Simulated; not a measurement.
## KTaO3, response to strain

Base system: KTaO3 in the cubic perovskite structure (space group Pm-3m, No. 221).

```xyz
5
Lattice="3.9901 0.0000 0.0000 0.0000 3.9901 0.0000 0.0000 0.0000 3.9901" Properties=species:S:1:pos:R:3 pbc="T T T"
K      0.0000     0.0000     0.0000
Ta     1.9951     1.9951     1.9951
O      0.0000     1.9951     1.9951
O      1.9951     1.9951     0.0000
O      1.9951     0.0000     1.9951
```

Cartesian axes are those of the cell as printed.

Strains are applied to the cell; under stress the whole cell relaxes. In all cases symmetry holds the atoms on their centrosymmetric sites, so polar off-centring is excluded.

Computed with r2SCAN, no spin-orbit coupling.

Candidates:
(a) isotropic strain +0.52 %
(b) tensor shear ε_yz = −1.98 %
(c) uniaxial stress, 8 GPa tension along x

For the base:

| Quantity | Value |
|---|---|
| Band gap | 2.63 eV |

### Question
Order them by band gap, highest first.

### Answer
(a) isotropic strain +0.52 % (2.59 eV), (c) uniaxial stress, 8 GPa tension along x (2.56 eV), (b) tensor shear ε_yz = −1.98 % (2.54 eV)

With Ta present, leaving out spin-orbit coupling can change the band edges. Stability under load was not tested: KTaO3 is close to a ferroelectric instability, and tension can drive Ta off centre, which would change the gaps.
